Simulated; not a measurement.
A computed series for PbI2: response to strain

Consider PbI₂ in the CdI2 type structure (space group P-3m1, No. 164).

```
CELL_PARAMETERS angstrom
      4.55992     0.00000     0.00000
     -2.27996     3.94900     0.00000
      0.00000     0.00000     7.05391
ATOMIC_POSITIONS crystal
  Pb 0.00000 0.00000 0.00000
  I  0.33333 0.66667 0.26672
  I  0.66667 0.33333 0.73328
```

Cartesian axes are those of the cell as printed.

Strains are applied to the cell and any free atomic positions relax; under biaxial strain the out-of-plane vector relaxes too.

Level of theory: r2SCAN+rVV10 (plane waves to 500 eV, PAW, no spin-orbit coupling).

```json
[
 {"biaxial strain, plane normal [001], relaxed out of plane (%)": "-4.79", "band gap (eV)": "2.72"},
 {"biaxial strain, plane normal [001], relaxed out of plane (%)": "-4.7", "band gap (eV)": "2.71"},
 {"biaxial strain, plane normal [001], relaxed out of plane (%)": "-4.4", "band gap (eV)": "?"},
 {"biaxial strain, plane normal [001], relaxed out of plane (%)": "-0.34", "band gap (eV)": "2.59"},
 {"biaxial strain, plane normal [001], relaxed out of plane (%)": "0", "band gap (eV)": "2.58"}
]
```

Problem. Fit E_g = E₀ + Dε (ε in %) to the rows shown and predict the withheld row.

Solution. Least squares on the printed values gives E₀ = 2.58 eV, D = -28.4 meV per % of strain (largest residual 0.00 eV); this predicts 2.71 eV, and the run gives 2.70 eV, in agreement.

With I and Pb present, leaving out spin-orbit coupling can change the band edges. Gaps are Kohn–Sham eigenvalue differences; semilocal functionals usually give less than the measured gap. Whether these cells are dynamically stable was not tested.

The program is a code for electronic structure.
